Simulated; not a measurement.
## (AlN)n/(ZnO)m (10-10) superlattices, wurtzite type

Atoms and period relaxed at a fixed in-plane lattice; gaps on the mesh and listed points. Materials are held in the type named, stable or not.

Computed with PBE (plane waves to 420 eV, PAW). Spin–orbit coupling is left out; PBE gaps are too small against experiment.

| n/m | in-plane lattice | period (Å) | PBE gap (eV) |
|---|---|---|---|
| (1) 1/9 | AlN | 29.57 | 0.90 |
| (2) 4/4 | AlN | 22.74 | 1.34 |
| (3) 8/2 | AlN | 27.60 | 2.06 |
| (4) 4/4 | AlN +1 % | 22.56 | 1.37 |
| (5) 4/4 | AlN +3 % | 22.21 | 1.39 |
| (6) 2/4 | GaN | 16.80 | 1.31 |
| (7) 5/1 | GaN | 16.13 | 2.76 |
| (8) 5/3 | GaN | 21.89 | 1.63 |
| (9) 7/1 | GaN | 21.45 | 2.77 |
| (10) 1/7 | ZnO | 22.47 | 0.94 |
| (11) 2/8 | ZnO | 27.95 | 0.95 |
| (12) 3/5 | ZnO | 22.06 | 1.15 |
| (13) 5/5 | ZnO | 27.34 | 1.13 |
| (14) 4/4 | ZnO -3 % | 22.39 | 1.40 |
